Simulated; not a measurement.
## Worked sum: surface energy of the SrO(100) slab, the mean of its two faces

This concerns the surface energy of the SrO(100) slab, the mean of its two faces. Reaction: 7 SrO (rock salt) → cell A.

A: a slab of SrO (rock salt, Fm-3m) cut along (100), 14 atoms, square cell of 3.67 Å (13.5 Å²), symmetry P4/mmm within 0.02 Å, 15.5 Å thick under 16 Å of vacuum, in-plane vectors held at the crystal's; planes from bottom to top: SrO × 7; all atoms within 0.5 Å of the crystal's sites, in a cell too small to show a reconstruction; spin state with PBE: run without spin.

Method: PAW, neutral cells at 0 K with nuclei at rest, on structures from PBE. The program runs with its default PAW set. Other levels take these structures. The lattices are those relaxed with PBE, so at other levels the solids can be strained, which adds to the spread. A dispersion term (D3(BJ), or D4 for r2SCAN) was computed beside these levels and is taken off wherever the name lacks it.

Total energies of the cells in eV, at zero smearing width. They compare only within one column; the weights balance every element.

```tsv
cell	atoms	weight	PBE	PBEsol
A: SrO(100) slab	14	+1	-28801.54703	-28391.67974
SrO (rock salt)	2	−7	-4114.62875	-4056.09869
```

PBE: (-28801.54703) − 7 × (-4114.62875) = 0.8542 eV; dividing by 2 × 13.493 Å² and converting at 16.022 J/m² per eV/Å² gives 0.51 J/m².

PBEsol: (-28391.67974) − 7 × (-4056.09869) = 1.0111 eV; dividing by 2 × 13.493 Å² and converting at 16.022 J/m² per eV/Å² gives 0.60 J/m².
